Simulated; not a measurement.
Consider a periodic stack without vacuum, rock-salt WN (1 1 1) on alpha cristobalite (1 0 1) (film strained to the substrate, started from cuts of the bulks and a machine-learned relaxation; slabs Si16O32 and N24W24, both on their formulas): substrate slab Si16O32, film N24W24, surface cells [[0, 1], [-1, 0]] and [[-3, 3], [-1, -1]], film strained by -5.4 and -4.6 %, outermost planes OSi/OSi and W/N as cut, which need not be the usual terminations. Its start:

```yaml
crystal:
  lattice:
    - [8.73100, 0.00000, -0.00683]
    - [0.00000, 5.08305, 0.02492]
    - [1.43205, -2.39806, 29.00002]
  atoms:
    - { symbol: Si, position: [0.07772, 0.75752, 0.05746] }
    - { symbol: Si, position: [0.50439, 0.30206, 0.02283] }
    - { symbol: Si, position: [0.48128, 0.36699, 0.13294] }
    - { symbol: Si, position: [0.96927, 0.75007, 0.15803] }
    - { symbol: O, position: [0.23867, 0.63540, 0.05315] }
    - { symbol: O, position: [0.52110, 0.65173, 0.15795] }
    - { symbol: O, position: [0.51179, 0.38548, 0.07691] }
    - { symbol: O, position: [0.02930, 0.04358, 0.04083] }
    - { symbol: O, position: [0.49694, 0.96938, 0.02296] }
    - { symbol: O, position: [0.95981, 0.72996, 0.10177] }
    - { symbol: O, position: [0.02040, 0.46214, 0.17212] }
    - { symbol: O, position: [0.30359, 0.29169, 0.14482] }
    - { symbol: Si, position: [0.61880, 0.89355, 0.18133] }
    - { symbol: Si, position: [0.15974, 0.26592, 0.18193] }
    - { symbol: Si, position: [0.14543, 0.43253, 0.28539] }
    - { symbol: Si, position: [0.60567, 0.90184, 0.28803] }
    - { symbol: O, position: [0.80043, 0.82377, 0.18051] }
    - { symbol: O, position: [0.18594, 0.74047, 0.29798] }
    - { symbol: O, position: [0.21641, 0.33710, 0.23396] }
    - { symbol: O, position: [0.59374, 0.14717, 0.15158] }
    - { symbol: O, position: [0.09400, 0.96575, 0.17687] }
    - { symbol: O, position: [0.56145, 0.95123, 0.23547] }
    - { symbol: O, position: [0.68044, 0.60991, 0.28937] }
    - { symbol: O, position: [0.96052, 0.40769, 0.28602] }
    - { symbol: Si, position: [0.27099, 0.95402, 0.33226] }
    - { symbol: Si, position: [0.79436, 0.41373, 0.31313] }
    - { symbol: Si, position: [0.77228, 0.51923, 0.42235] }
    - { symbol: Si, position: [0.24881, 0.89807, 0.44025] }
    - { symbol: O, position: [0.45482, 0.92628, 0.32287] }
    - { symbol: O, position: [0.80340, 0.81471, 0.44513] }
    - { symbol: O, position: [0.81322, 0.50739, 0.36738] }
    - { symbol: O, position: [0.21624, 0.25088, 0.32306] }
    - { symbol: O, position: [0.72733, 0.11690, 0.30803] }
    - { symbol: O, position: [0.22595, 0.89554, 0.38528] }
    - { symbol: O, position: [0.30714, 0.61313, 0.45464] }
    - { symbol: O, position: [0.59185, 0.44915, 0.43072] }
    - { symbol: Si, position: [0.90465, 0.04321, 0.47124] }
    - { symbol: Si, position: [0.44243, 0.40842, 0.46483] }
    - { symbol: Si, position: [0.43570, 0.50360, 0.57161] }
    - { symbol: Si, position: [0.88459, 0.04467, 0.57892] }
    - { symbol: O, position: [0.08542, 0.96641, 0.46768] }
    - { symbol: O, position: [0.41664, 0.83442, 0.57841] }
    - { symbol: O, position: [0.49607, 0.44040, 0.51784] }
    - { symbol: O, position: [0.88042, 0.31518, 0.44664] }
    - { symbol: O, position: [0.37815, 0.11184, 0.45533] }
    - { symbol: O, position: [0.84403, 0.08679, 0.52536] }
    - { symbol: O, position: [0.04984, 0.87068, 0.57788] }
    - { symbol: O, position: [0.25929, 0.37438, 0.57884] }
    - { symbol: N, position: [0.54874, 0.74378, 0.69351] }
    - { symbol: N, position: [0.22209, 0.75631, 0.69284] }
    - { symbol: N, position: [0.38653, 0.22851, 0.69192] }
    - { symbol: N, position: [0.90155, 0.75888, 0.69562] }
    - { symbol: N, position: [0.06724, 0.22451, 0.69118] }
    - { symbol: N, position: [0.71332, 0.21909, 0.69276] }
    - { symbol: N, position: [0.53820, 0.49545, 0.78921] }
    - { symbol: N, position: [0.19418, 0.47574, 0.79837] }
    - { symbol: N, position: [0.37085, 0.91949, 0.79021] }
    - { symbol: N, position: [0.88930, 0.48609, 0.79712] }
    - { symbol: N, position: [0.04038, 0.94859, 0.78961] }
    - { symbol: N, position: [0.71843, 0.92151, 0.78906] }
    - { symbol: N, position: [0.54492, 0.21299, 0.88001] }
    - { symbol: N, position: [0.21300, 0.21482, 0.88565] }
    - { symbol: N, position: [0.35628, 0.65166, 0.88369] }
    - { symbol: N, position: [0.91276, 0.14924, 0.90917] }
    - { symbol: N, position: [0.02816, 0.65209, 0.88998] }
    - { symbol: N, position: [0.70635, 0.64908, 0.88188] }
    - { symbol: N, position: [0.51003, 0.88320, 0.97619] }
    - { symbol: N, position: [0.17763, 0.89581, 0.96053] }
    - { symbol: N, position: [0.36970, 0.35447, 0.98009] }
    - { symbol: N, position: [0.81928, 0.87966, 0.98188] }
    - { symbol: N, position: [0.01492, 0.48257, 0.99030] }
    - { symbol: N, position: [0.66399, 0.36708, 0.98543] }
    - { symbol: W, position: [0.55826, 0.39921, 0.64848] }
    - { symbol: W, position: [0.23007, 0.40348, 0.64707] }
    - { symbol: W, position: [0.40089, 0.88853, 0.64627] }
    - { symbol: W, position: [0.88980, 0.37379, 0.65274] }
    - { symbol: W, position: [0.06575, 0.87234, 0.64584] }
    - { symbol: W, position: [0.73600, 0.87156, 0.65095] }
    - { symbol: W, position: [0.54697, 0.11418, 0.74768] }
    - { symbol: W, position: [0.21689, 0.11553, 0.74890] }
    - { symbol: W, position: [0.37111, 0.57684, 0.73731] }
    - { symbol: W, position: [0.87894, 0.12109, 0.74349] }
    - { symbol: W, position: [0.04973, 0.56795, 0.74216] }
    - { symbol: W, position: [0.72132, 0.58407, 0.73750] }
    - { symbol: W, position: [0.53599, 0.83228, 0.84578] }
    - { symbol: W, position: [0.18740, 0.85105, 0.84554] }
    - { symbol: W, position: [0.37058, 0.28856, 0.82887] }
    - { symbol: W, position: [0.87869, 0.86204, 0.84887] }
    - { symbol: W, position: [0.01763, 0.30730, 0.84734] }
    - { symbol: W, position: [0.70220, 0.29308, 0.82455] }
    - { symbol: W, position: [0.53637, 0.54107, 0.93605] }
    - { symbol: W, position: [0.20356, 0.51107, 0.94428] }
    - { symbol: W, position: [0.37703, 0.01195, 0.92493] }
    - { symbol: W, position: [0.84040, 0.53766, 0.94027] }
    - { symbol: W, position: [0.99582, 0.09765, 0.97704] }
    - { symbol: W, position: [0.68582, 0.02742, 0.93200] }
```

The start was prepared with a machine-learned potential, and the result is one local minimum, with the in-plane cell held and forces under 0.04 eV/Å; the film can end far from its bulk form. Fully occupied rock-salt WN is an idealised phase: real cubic tungsten nitride tends to hold many vacancies.

Method: PBE (plane waves to 420 eV, PAW). No spin–orbit coupling; the runs are not spin-polarised. Its k-point mesh 3×5×1, Fermi–Dirac width 0.05 eV.

Q: Predict the relaxed interface.

A: The period is 28.96 Å. The heights between the nearest atoms of the two slabs at the two interfaces comes out as 1.52 and 0.04 Å and the Si–W contacts across the interfaces within 1.22 times the sum of covalent radii comes out as 9, mean 2.86 Å. The O–W contacts across the interfaces within 1.22 times the sum of covalent radii is 4, mean 1.89 Å and the N–Si contacts across the interfaces within 1.22 times the sum of covalent radii comes out as 2, mean 1.77 Å. The N–O contacts across the interfaces within 1.22 times the sum of covalent radii comes out as 1, mean 1.43 Å.
